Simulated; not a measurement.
TiN under load (space group Fm-3m), PBEsol, DFPT electron-phonon coupling, linearised Boltzmann equation run with an electronic-structure code. Condition of this run: hydrostatic pressure 30 GPa (the target of the relaxation). Phonon-limited resistivity 9.49 μΩ·cm at 300 K, current-weighted mean free path 6.3 nm, Drude plasma energy 8.48 eV.

### Question
Estimate the resistivity of a 20 nm square wire with diffuse walls from ρ ≈ ρ₀(1 + 3ℓ/4d).

### Answer
1 + 0.75 × 6.3/20 = 1.24, so ρ ≈ 11.7 μΩ·cm and a line 1 μm long has 293 Ω. The formula is the free-electron limit for d well above ℓ; grain boundaries add to it.

### Question
What is the classical skin depth at 10 GHz (nonmagnetic, μ₀ = 1.257×10⁻⁶ H/m)?

### Answer
δ = √(ρ/(π f μ₀)) = 1550 nm.

### Question
What Drude relaxation time do resistivity and plasma energy imply?

### Answer
ω_p = 1.29e16 s⁻¹, so τ = 1/(ε₀ ω_p² ρ) = 7.17 fs, a damping ħ/τ of 91.8 meV.

A metal at this level (no band gap). Only scattering by harmonic phonons is included (no impurities, grain boundaries, electron-electron scattering or thermal expansion). Spin-orbit coupling is left out. Halving the electron mesh (36x36x36) moves the resistivity by up to 1 % at 300 K, the mean free path by up to 2 %. Smearing 0.20 eV; phonons on a 6x6x6 q mesh, which this run doesn't test.
